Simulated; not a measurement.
## hcp Ti (0 0 1) on beta Si3N4 (0 0 1), one N vacancy in the substrate at each interface (film strained to the substrate, started from cuts of the bulks and a machine-learned relaxation; slabs Si30N38 and Ti28, which can lie off the formulas)

A periodic stack without vacuum, hcp Ti (0 0 1) on beta Si3N4 (0 0 1), one N vacancy in the substrate at each interface (film strained to the substrate, started from cuts of the bulks and a machine-learned relaxation; slabs Si30N38 and Ti28, which can lie off the formulas): substrate slab Si30N38, film Ti28, surface cells [[0, 1], [-1, 0]] and [[-3, -1], [-2, -3]], film strained by -1.4 and -1.4 %, outermost planes NSi/NSi and Ti/Ti as cut, which need not be the usual terminations and can put a slab off its formula.

The start was prepared with a machine-learned potential, and the result is one local minimum, with the in-plane cell held and forces under 0.04 eV/Å; the film can end far from its bulk form.

Level of theory: PBE (plane waves to 420 eV, PAW). Scalar-relativistic, without spin–orbit coupling; the runs are not spin-polarised; PBE gaps are too small against experiment. Its k-point mesh 4×4×1, Fermi–Dirac width 0.05 eV.

- interface area = 50.9 Å²
- period = 23.73 Å
- heights between the nearest atoms of the two slabs at the two interfaces = 1.17 and 0.87 Å
- Si–Ti contacts across the interfaces within 1.22 times the sum of covalent radii = 28, mean 2.74 Å
- N–Ti contacts across the interfaces within 1.22 times the sum of covalent radii = 15, mean 2.23 Å

```yaml
crystal:
  lattice:
    - [7.66291, -0.00019, -0.11914]
    - [3.83173, 6.63694, -0.06399]
    - [-0.38244, -2.23525, 23.74162]
  atoms:
    - { symbol: Si, position: [0.11089, 0.62328, 0.09446] }
    - { symbol: Si, position: [0.26442, 0.81654, 0.02837] }
    - { symbol: Si, position: [0.17043, 0.19908, 0.09403] }
    - { symbol: Si, position: [0.80864, 0.32720, 0.02864] }
    - { symbol: Si, position: [0.75279, 0.86898, 0.02890] }
    - { symbol: Si, position: [0.53383, 0.25883, 0.09420] }
    - { symbol: N, position: [0.27172, 0.35874, 0.08907] }
    - { symbol: N, position: [0.23835, 0.75748, 0.09665] }
    - { symbol: N, position: [0.26116, 0.05370, 0.02964] }
    - { symbol: N, position: [0.90890, 0.32819, 0.09642] }
    - { symbol: N, position: [0.57616, 0.32379, 0.03000] }
    - { symbol: N, position: [0.99206, 0.64078, 0.02997] }
    - { symbol: N, position: [0.66711, 0.99842, 0.09673] }
    - { symbol: Si, position: [0.10721, 0.66294, 0.21848] }
    - { symbol: Si, position: [0.33880, 0.82198, 0.15562] }
    - { symbol: Si, position: [0.15916, 0.24645, 0.21757] }
    - { symbol: Si, position: [0.75527, 0.45270, 0.15540] }
    - { symbol: Si, position: [0.70848, 0.86926, 0.15586] }
    - { symbol: Si, position: [0.52335, 0.29844, 0.21776] }
    - { symbol: N, position: [0.26323, 0.40241, 0.21761] }
    - { symbol: N, position: [0.60122, 0.71312, 0.15089] }
    - { symbol: N, position: [0.25845, 0.77436, 0.21765] }
    - { symbol: N, position: [0.24588, 0.08160, 0.15644] }
    - { symbol: N, position: [0.89629, 0.39761, 0.21710] }
    - { symbol: N, position: [0.58895, 0.35995, 0.15644] }
    - { symbol: N, position: [0.96776, 0.70353, 0.15703] }
    - { symbol: N, position: [0.63581, 0.03539, 0.21766] }
    - { symbol: Si, position: [0.09903, 0.70644, 0.34247] }
    - { symbol: Si, position: [0.33121, 0.86133, 0.27949] }
    - { symbol: Si, position: [0.15002, 0.28850, 0.34031] }
    - { symbol: Si, position: [0.74886, 0.49621, 0.27887] }
    - { symbol: Si, position: [0.69757, 0.91387, 0.27969] }
    - { symbol: Si, position: [0.51531, 0.34067, 0.34062] }
    - { symbol: N, position: [0.25454, 0.44492, 0.34131] }
    - { symbol: N, position: [0.59245, 0.75719, 0.27839] }
    - { symbol: N, position: [0.25407, 0.81300, 0.34161] }
    - { symbol: N, position: [0.22378, 0.12298, 0.27904] }
    - { symbol: N, position: [0.88815, 0.44352, 0.34044] }
    - { symbol: N, position: [0.59434, 0.38901, 0.27904] }
    - { symbol: N, position: [0.95934, 0.75970, 0.28042] }
    - { symbol: N, position: [0.62497, 0.07865, 0.34134] }
    - { symbol: Si, position: [0.09325, 0.75354, 0.46770] }
    - { symbol: Si, position: [0.32479, 0.90423, 0.40340] }
    - { symbol: Si, position: [0.13983, 0.33129, 0.46259] }
    - { symbol: Si, position: [0.73947, 0.53934, 0.40216] }
    - { symbol: Si, position: [0.69145, 0.95679, 0.40359] }
    - { symbol: Si, position: [0.50487, 0.38463, 0.46324] }
    - { symbol: N, position: [0.24309, 0.49016, 0.46643] }
    - { symbol: N, position: [0.58564, 0.80122, 0.40388] }
    - { symbol: N, position: [0.25311, 0.85350, 0.46585] }
    - { symbol: N, position: [0.21452, 0.16558, 0.40144] }
    - { symbol: N, position: [0.87731, 0.48410, 0.46348] }
    - { symbol: N, position: [0.58452, 0.43239, 0.40163] }
    - { symbol: N, position: [0.95346, 0.80457, 0.40488] }
    - { symbol: N, position: [0.61867, 0.12215, 0.46481] }
    - { symbol: Si, position: [0.04386, 0.86262, 0.60039] }
    - { symbol: Si, position: [0.32430, 0.94467, 0.52819] }
    - { symbol: Si, position: [0.15884, 0.36411, 0.58277] }
    - { symbol: Si, position: [0.73350, 0.57656, 0.52662] }
    - { symbol: Si, position: [0.68706, 0.00404, 0.52799] }
    - { symbol: Si, position: [0.46072, 0.44120, 0.58285] }
    - { symbol: N, position: [0.58663, 0.84384, 0.53456] }
    - { symbol: N, position: [0.24551, 0.91352, 0.59235] }
    - { symbol: N, position: [0.22342, 0.19892, 0.52107] }
    - { symbol: N, position: [0.89492, 0.49867, 0.58133] }
    - { symbol: N, position: [0.56253, 0.48765, 0.52379] }
    - { symbol: N, position: [0.94889, 0.85718, 0.52999] }
    - { symbol: N, position: [0.60340, 0.17638, 0.58761] }
    - { symbol: Ti, position: [0.24811, 0.49401, 0.67273] }
    - { symbol: Ti, position: [0.83914, 0.58222, 0.66108] }
    - { symbol: Ti, position: [0.12162, 0.14830, 0.66017] }
    - { symbol: Ti, position: [0.70824, 0.26601, 0.66301] }
    - { symbol: Ti, position: [0.93722, 0.88315, 0.69795] }
    - { symbol: Ti, position: [0.55940, 0.01109, 0.64951] }
    - { symbol: Ti, position: [0.41145, 0.73233, 0.66391] }
    - { symbol: Ti, position: [0.03392, 0.62282, 0.77718] }
    - { symbol: Ti, position: [0.60458, 0.81296, 0.75845] }
    - { symbol: Ti, position: [0.86568, 0.36551, 0.75925] }
    - { symbol: Ti, position: [0.43963, 0.55325, 0.76395] }
    - { symbol: Ti, position: [0.66488, 0.14217, 0.77247] }
    - { symbol: Ti, position: [0.30422, 0.22143, 0.75494] }
    - { symbol: Ti, position: [0.17258, 0.96480, 0.76220] }
    - { symbol: Ti, position: [0.29680, 0.46679, 0.87145] }
    - { symbol: Ti, position: [0.76986, 0.70310, 0.86599] }
    - { symbol: Ti, position: [0.08532, 0.28182, 0.86541] }
    - { symbol: Ti, position: [0.70147, 0.37527, 0.86573] }
    - { symbol: Ti, position: [0.95105, 0.95082, 0.85066] }
    - { symbol: Ti, position: [0.47645, 0.07963, 0.86628] }
    - { symbol: Ti, position: [0.35804, 0.78485, 0.86748] }
    - { symbol: Ti, position: [0.05013, 0.74660, 0.95384] }
    - { symbol: Ti, position: [0.49510, 0.88768, 0.96385] }
    - { symbol: Ti, position: [0.86009, 0.52564, 0.96349] }
    - { symbol: Ti, position: [0.49645, 0.53029, 0.96439] }
    - { symbol: Ti, position: [0.70482, 0.11169, 0.95379] }
    - { symbol: Ti, position: [0.27942, 0.32184, 0.99184] }
    - { symbol: Ti, position: [0.07660, 0.08410, 0.95410] }
```
